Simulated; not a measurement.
Consider this model of amorphous Ta$_{18}$Si$_{7}$N$_{25}$. The frame is taken from the quench, at a set temperature of 300 K (mean kinetic temperature of the stretch 326 K), run with the CHGNet potential and a short-range wall. N atoms were pushed apart under 1.9 Å during the dynamics, to hinder bonds among them. The volume is set by the preparation, not predicted. It is a model cell: composition and starting density were chosen by hand, and all elements were melted together. Formal charges leave 43 electrons over. Levels lie close to the Fermi energy in this frame, and no moments were tried. The stretch lasted under a few ps.

```xyz
50
Lattice="8.1097 0.0000 0.0000 0.0000 8.1097 0.0000 0.0000 0.0000 8.1097" Properties=species:S:1:pos:R:3 pbc="T T T"
Ta     6.5810     3.4757     5.6999
Ta     0.0982     3.8154     3.1564
Ta     1.6533     3.3114     6.2612
Ta     0.6250     6.8256     3.0308
Ta     5.5045     3.0404     2.5855
Ta     3.0684     4.5711     2.0997
Ta     4.6923     1.7035     7.4813
Ta     3.4687     5.2677     4.8476
Ta     4.2979     7.2306     2.3394
Ta     6.6486     5.9954     0.1037
Ta     3.6864     1.8725     4.4602
Ta     4.0607     7.0836     6.9931
Ta     0.7825     1.2605     4.4454
Ta     0.7143     6.0717     5.6818
Ta     2.5728     1.7795     1.5857
Ta     7.9288     0.6370     7.6091
Ta     7.7674     3.2576     0.4225
Ta     4.4165     4.3485     7.4958
Si     1.9514     7.6928     0.6253
Si     6.9772     0.7507     2.0762
Si     2.3322     0.7366     6.4571
Si     1.2673     5.2402     8.0670
Si     6.0693     6.0220     3.6955
Si     2.6536     7.5700     4.5366
Si     6.3887     7.9772     5.5834
N      2.3997     6.4637     1.8091
N      4.1156     3.1456     1.0357
N      6.5928     7.0917     2.2471
N      8.1084     4.5779     6.9858
N      7.9536     2.0572     6.1557
N      1.6096     4.9275     4.2013
N      4.6647     6.0063     0.5997
N      3.6190     0.2687     0.5645
N      1.9478     2.5807     3.3043
N      1.4773     2.1300     8.0395
N      4.6313     1.1859     2.6957
N      6.3111     1.7426     0.7706
N      0.7401     0.4875     1.7067
N      6.1226     7.7554     7.3062
N      0.6549     6.8504     7.8280
N      5.5823     1.6116     5.5023
N      4.7616     4.9689     3.2810
N      7.3017     5.1870     4.5047
N      7.2436     1.8861     3.3355
N      3.7741     3.4299     5.7354
N      1.2071     4.2054     1.3974
N      5.1611     6.9116     4.9271
N      7.8241     7.6389     4.7381
N      6.6093     4.4072     1.4840
N      2.5832     5.3806     6.9929
```

Calculation: PBE, scalar-relativistic without spin-orbit coupling (plane waves to 420 eV, PAW). Sampling: one k-point at (1/4, 1/4, 1/4); Fermi-Dirac width 0.1 eV; no spin polarisation, though the count of electrons is odd. One k-point is coarse where levels lie close to the Fermi energy, as here: forces can move by some tenths of an eV/Å on a denser mesh.

What static pressure (without the ions' kinetic part) does the frame have on this sampling and cutoff?

18.77 GPa

Give the DFT forces beside those of the CHGNet potential, and the mean absolute difference of the components.


```csv
atom,Fx,Fy,Fz,Fx CHGNet,Fy CHGNet,Fz CHGNet
Ta1,-0.79,-0.67,-0.15,-0.25,0.13,0.07
Ta2,2.43,-0.17,0.29,0.42,0.23,0.42
Ta3,-0.92,-1.04,-0.27,0.41,-0.67,0.12
Ta4,0.40,-2.09,0.53,0.43,-0.56,-0.69
Ta5,0.42,-0.31,-0.60,0.53,-0.50,0.29
Ta6,-0.67,-0.93,1.48,-0.35,0.15,0.64
Ta7,1.87,-0.44,0.12,0.75,-0.28,-0.69
Ta8,1.96,0.41,0.37,0.96,0.25,0.78
Ta9,-1.33,2.15,0.25,-0.43,1.08,-0.53
Ta10,0.57,-0.76,1.11,0.47,-0.50,0.30
Ta11,0.95,-0.14,-0.20,0.14,-0.79,-0.23
Ta12,1.50,-1.11,-1.02,0.49,-0.03,-0.47
Ta13,0.59,1.53,1.36,0.32,0.55,-0.04
Ta14,0.71,1.71,-0.46,-0.13,0.49,0.21
Ta15,0.94,1.58,0.71,0.28,0.24,0.66
Ta16,1.73,0.46,0.46,0.52,0.31,0.67
Ta17,-0.39,-2.44,-2.10,-0.43,-1.36,-1.20
Ta18,0.04,0.88,-0.43,0.47,-0.08,0.01
Si19,-0.24,-1.70,-0.81,-0.41,-0.23,0.95
Si20,0.40,-0.29,-0.21,0.18,-0.25,-0.25
Si21,-0.40,0.22,0.14,-0.01,0.38,-0.45
Si22,0.73,0.44,2.77,0.11,-0.31,1.29
Si23,0.11,-0.30,1.18,0.04,0.14,0.12
Si24,0.33,1.18,-0.87,0.02,1.06,-0.12
Si25,-3.16,2.04,-1.30,-1.22,1.18,0.09
N26,-1.04,1.06,-0.56,-0.48,0.79,0.20
N27,-1.39,-0.67,-0.70,-0.48,-0.18,-0.99
N28,0.67,0.51,0.39,0.09,-0.11,0.39
N29,-0.61,0.00,-0.12,-0.56,0.11,-0.36
N30,0.03,0.39,0.24,0.13,0.53,-0.39
N31,-0.66,-0.01,-1.07,-0.09,-0.14,-0.65
N32,-0.82,-0.13,1.45,-0.43,-0.07,0.61
N33,0.14,-0.10,0.89,0.32,-0.45,-0.02
N34,0.54,-0.03,-0.50,0.21,0.01,-0.05
N35,0.02,0.36,-0.36,-0.08,0.37,-0.64
N36,-0.73,-1.17,1.10,-0.69,-0.66,0.86
N37,1.52,-0.98,0.25,0.88,-0.47,-0.21
N38,-0.78,-1.18,-0.10,-0.39,-0.69,0.14
N39,-0.94,0.73,-1.64,-0.71,0.51,-0.48
N40,-1.28,-0.93,0.32,0.04,-0.26,-0.28
N41,-0.24,-1.27,0.76,-0.30,-0.70,0.31
N42,1.20,0.91,-0.52,0.23,0.11,-0.56
N43,-0.36,-0.36,-0.66,-0.62,-0.80,-0.22
N44,-0.76,1.03,-0.34,-0.22,0.62,-0.08
N45,-0.27,-0.19,0.47,-0.11,-0.33,0.33
N46,-0.49,1.46,-2.14,-0.17,0.41,-0.35
N47,0.51,-0.19,-0.92,0.28,-0.19,0.09
N48,-1.95,0.42,0.09,-0.45,0.14,0.14
N49,0.40,0.74,1.98,0.04,0.77,1.11
N50,-0.48,-0.59,-0.69,0.26,0.01,-0.86
```
(forces in eV/Å)
Mean absolute difference 0.565 eV/Å against an r.m.s. DFT component of 1.01 eV/Å.
